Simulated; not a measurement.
Consider a (110) superlattice of 6 layers of Si and 4 of MgS (both in the zinc blende type), in-plane lattice that of Si; the cell holds Si12Mg4S4 (MgS held in this type, which need not be the stable form). Offsets are the edge of MgS less that of Si.

Levels used, each named beside its values: PBE (plane waves to 420 eV, PAW); HSE06 (plane waves to 420 eV, PAW). Geometries and values that name no level are of the first. No spin–orbit coupling; PBE gaps are too small against experiment. Its k-point mesh 6×5×2, Fermi–Dirac width 0.01 eV. HSE06 ran on meshes of its own (5×4×5); its edges and gaps are taken over the mesh and over extra points off it, mostly where PBE has its edges.

### Question
Predict its period, gap and band alignment.

### Answer
- period: 20.02 Å
- in-plane lattice vector: 3.869 Å
- strain of bulk MgS held on this lattice, in plane and along the normal: -3.98 and -4.05 %, then +3.97 %
- PBE gap of the superlattice over the mesh and listed points off it: 0.89 eV
- valence offset, MgS less Si (PBE): -2.10 eV
- valence offset, MgS less Si (HSE06 edges on the PBE line-up): -2.49 eV
